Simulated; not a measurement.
# By hand: formation energy of GaN (wurtzite, P6₃mc) from the elements

Consider the formation energy of GaN (wurtzite, P6₃mc) from the elements. Reaction: Ga (Cmce) + 1/2 N2 (gas) → GaN (wurtzite). The sign is products less reactants. The value is per atom of the solid.

GaN (wurtzite, P6₃mc), 4 atoms in the cell, strained: lattice held at the given values. Conventional cell: a = b = 3.1889 Å, c = 5.1924 Å, α = β = 90.00°, γ = 120.00°.

Setting: static, neutral cells (PAW) whose structures rest at the PBE level. The program runs with its PAW set soft_1. Other levels take these structures. The lattices are those relaxed with PBE or held as stated, so at other levels the solids can be strained, which adds to the spread. A dispersion term (D3(BJ), or D4 for r2SCAN) was computed beside these levels and is taken off wherever the name lacks it.

Total energies of the cells in eV, at zero smearing width. They compare only within one column; the weights balance every element.

| cell | atoms | weight | PBE | PBEsol |
|---|---|---|---|---|
| GaN (wurtzite) | 4 | +2 | -8335.82672 | -8245.69987 |
| Ga (Cmce) | 4 | −1 | -15132.10261 | -14972.77173 |
| N2 (gas) | 2 | −2 | -768.03289 | -756.95268 |

PBE: 2 × (-8335.82672) − (-15132.10261) − 2 × (-768.03289) = -3.485 eV; dividing by 8 atoms gives -0.44 eV/atom.

PBEsol: 2 × (-8245.69987) − (-14972.77173) − 2 × (-756.95268) = -4.723 eV; dividing by 8 atoms gives -0.59 eV/atom.

What follows from the PBE value: A formula unit of GaN has 2 atoms, so it forms with -0.4356 × 2 = -0.871 eV, or -84.0 kJ/mol at 96.485 kJ/mol per eV.
